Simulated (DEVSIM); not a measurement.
Structure: TiN/ZrO2/p-Si capacitor, at 300 K.

| layer (left to right) | material | thickness (nm) | Na (cm⁻³) |
|---|---|---|---|
| 1 | ZrO2 | 15.0 | - |
| 2 | Si | 5700 | 1e16 |

Metal gate on the left, work function 4.7 eV. Fixed charge at the semiconductor interface 0 cm⁻² (in units of +e); no interface traps.

Constants are typed, rounded textbook-type inputs, not results; the design itself was drawn at random and stands for no fabricated device. Values at 300 K; Nc and Nv go as T^1.5, mobilities as T to minus their exponent, the gap by Varshni's rule with the affinity fixed.

```
parameter         ZrO2        Si
----------------  ----  --------
gap (eV)           5.7     1.124
affinity (eV)      2.6      4.05
permittivity        25      11.7
Nc (cm⁻³)            -   2.86e19
Nv (cm⁻³)            -    3.1e19
Varshni α (eV/K)     -  0.000473
Varshni β (K)        -       636
```

Model (solved in DEVSIM): 1D Poisson equation in equilibrium, Boltzmann statistics, complete ionisation; no quantum confinement or tunnelling. Metal contacts follow the ideal Schottky-Mott rule: no Fermi-level pinning, no interface dipoles.

The temperature was swept, all else fixed.

| temperature (K) | flat-band voltage (V) | minimum of the low-frequency capacitance (μF/cm²) | threshold voltage (band bending 2φF) (V) |
|---|---|---|---|
| 250 | -0.32 | 0.0346 | 0.52 |
| 300 | -0.27 | 0.0379 | 0.48 |
| 350 | -0.21 | 0.0420 | 0.43 |
| 400 | -0.15 | 0.0479 | 0.39 |
| 450 | -0.10 | 0.0581 | 0.34 |
| 500 | -0.04 | 0.0717 | 0.30 |

From the first row to the last the flat-band voltage goes from -0.32 to -0.04. From the first row to the last the minimum of the low-frequency capacitance goes from 0.0346 to 0.0717.
